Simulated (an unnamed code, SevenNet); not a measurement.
For layered GaS (P6₃/mmc, No. 194, 8 atoms in the cell; start mp-556742, stacked with Ga above Ga in neighbouring layers, unlike the common β-GaS), the machine-learned potential SevenNet-0 (trained on PBE and PBE+U data) gives:

lattice constant a: 3.635 Å
lattice parameter c: 17.404 Å

Task: What does PBE in the unnamed code (plane waves, PAW) give for the same quantities?

Result: 
- lattice constant a: 3.629 Å (falls by 0.2 %)
- lattice parameter c: 17.823 Å (rises by 2.4 %)

Changes are worked out from the printed values.

Unless a cell is named, each level is at its own relaxed cell (SevenNet-0 24.89, PBE 25.42 Å³/atom).

Caveats: both levels keep the same stacking, and their cells differ mainly in the gap between the layers, which is soft and poorly described by PBE, as it lacks long-range dispersion; the relaxation could not lower the start's symmetry, so the cell can be a saddle point above a distorted one (SevenNet-0, PBE). The unnamed code's density-functional and Hartree–Fock values are scalar-relativistic unless marked +SOC, with PAW data made under PBE.

A start named mp-… is a Materials Project structure, which need not be a measured phase.

The unnamed code is an electronic-structure program.
